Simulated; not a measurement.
We look at the formation energy of IrOs3 (Cu3Au type, Pm-3m) from the elements. Reaction: Ir (fcc) + 3 Os (hcp) → IrOs3 (Cu3Au type). A negative value means that the right-hand side lies lower. The value is per atom of the solid.

IrOs3 (Cu3Au type, Pm-3m), 4 atoms in the cell; this is a structure built by hand that this text hasn't matched to a measured one; spin state with PBE: run without spin, k-point mesh 12×12×12 on the run's own vectors.
```
CELL_PARAMETERS angstrom
      3.85763     0.00000     0.00000
      0.00000     3.85763     0.00000
      0.00000     0.00000     3.85763
ATOMIC_POSITIONS crystal
  Os 0.00000 0.50000 0.50000
  Os 0.50000 0.50000 0.00000
  Os 0.50000 0.00000 0.50000
  Ir 0.00000 0.00000 0.00000
```

Ir (fcc, Fm-3m), 1 atom in the cell; spin state with PBE: run without spin, k-point mesh 26×26×26 on the run's own vectors. Conventional cell: a = b = c = 3.872 Å, α = β = γ = 90.00°.

Os (hcp, P6₃/mmc), 2 atoms in the cell; spin state with PBE: run without spin, k-point mesh 30×30×14 on the run's own vectors. Conventional cell: a = 2.755 Å, b = 2.755 Å, c = 4.347 Å, α = 90.00°, β = 90.00°, γ = 120.00°.

All numbers come from an electronic-structure code, plane waves with PAW, the program's default PAW set, cutoff 500 eV. The structures are at rest with PBE; other levels are single points on them. Neutral cells; Fermi-Dirac smearing of at most 0.10 eV in the solids, energies taken to zero width. The lattices are those relaxed with PBE, so at other levels the solids can be strained. A dispersion term (D3(BJ), or D4 for r2SCAN) was computed beside these levels and is taken off wherever the name lacks it. Nuclei at rest; no vibrational terms. The runs are scalar-relativistic, without spin-orbit coupling.

What is the computed value (r2SCAN)?

0.09 eV/atom, for Ir (fcc) + 3 Os (hcp) → IrOs3 (Cu3Au type).
